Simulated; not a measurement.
Subject: the surface energy of the Al(111) slab, the mean of its two faces. Reaction: 3 Al (fcc) → cell A.

Cell A: a slab of Al (fcc, Fm-3m) cut along (111), 3 atoms, hexagonal cell of 2.86 Å (7.1 Å²), symmetry P-3m1 within 0.02 Å, 4.7 Å thick under 16 Å of vacuum, in-plane vectors held at the crystal's; planes from bottom to top: Al × 3; all atoms within 0.5 Å of the crystal's sites, in a cell too small to show a reconstruction; spin state with PBE: run without spin, k-point mesh 18×18×1.
```xyz
3
Lattice="2.8575 0.0000 0.0000 1.4287 2.4747 0.0000 0.0000 0.0000 20.6663" Properties=species:S:1:pos:R:3 pbc="T T T"
Al     1.4287     0.8249     8.0000
Al     2.8575     1.6498    10.3331
Al     0.0000     0.0000    12.6663
```

Reference: Al (fcc, Fm-3m), 1 atom in the cell, the relaxed perfect crystal repeated, atoms not moved again, k-point mesh 18×18×20 on the run's own vectors.

All numbers come from an electronic-structure code, plane waves with PAW, the program's default PAW set, cutoff 420 eV, 500 eV for r2SCAN. The structures are at rest with PBE, within the held lattices; other levels are single points on them. Neutral cells; Fermi-Dirac smearing of at most 0.10 eV in the solids, energies taken to zero width. The lattices are those relaxed with PBE, so at other levels the solids can be strained, which adds to the spread. A dispersion term (D3(BJ), or D4 for r2SCAN) was computed beside these levels and is taken off wherever the name lacks it. No zero-point or thermal terms. No correction for cell size.

Question: Predict the value from r2SCAN.

Answer: 0.89 J/m², for 3 Al (fcc) → cell A.

Question: How does the value move when a dispersion term is added, with r2SCAN or with PBE in its place?

Answer: 
| Level | value (J/m²) | less r2SCAN |
|---|---|---|
| PBE+D3(BJ) | 1.16 | 0.27 |
| r2SCAN+D4 | 1.04 | 0.15 |

The levels shown span 0.27 J/m², from r2SCAN (0.89) to PBE+D3(BJ) (1.16). Both rows of the table hold a dispersion term, which r2SCAN's value lacks, so the span isn't the effect of the functional alone.
